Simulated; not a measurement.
Ag vacancy (V_Ag) in fcc Ag (start: the Ag site; 32-site cell, 6×6×6 shifted sampling), host crystal and elements as references (Δμ(Ag) = 0.00 eV; only phases computed here count, gases as isolated molecules at 0 K). These are PBE, PAW (plane waves to 420 eV) values and carry that method's errors. In charge state 0 (not spin-polarised) the formation energy is 0.82 eV. The crystal has 5.60 × 10^22 Ag sites per cm³. Reference phases: fcc Ag. The relaxation kept the symmetry of the site.

Q: Estimate the equilibrium concentration at 1100 K in the dilute limit, leaving out vibrational entropy and degeneracy.

A: kT = 0.0948 eV; c = N exp(−E_f / kT) = 5.60 × 10^22 × exp(−8.7) ≈ 10 × 10^18 cm^-3. An error of 0.2 eV in E_f moves this by a factor of 8.
